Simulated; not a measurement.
Base system: CdSiP₂ in the chalcopyrite structure (space group I-42d, No. 122; a = 5.644 Å, c = 10.500 Å). Axes: x, y, z lie along a, b, c of the conventional cell.

Now apply this change: uniaxial stress, 3 GPa compression along z; all other stress components relax to zero.

Levels (PAW): PBEsol (420 eV, spin-orbit coupling left out); r2SCAN (500 eV, no spin-orbit coupling); HSE06 (420 eV, no spin-orbit coupling).

At the geometry relaxed with PBEsol, these levels gave the following band gaps, in shuffled order: (a) 1.15 eV, (b) 1.54 eV, (c) 0.81 eV.

Task: Match each gap to its level.

Result: (a) r2SCAN; (b) HSE06; (c) PBEsol.

Single points use the geometry relaxed with PBEsol. Load acts through the strain it causes; cell and atoms are relaxed under it. Stability under load was not tested beyond the relaxation.
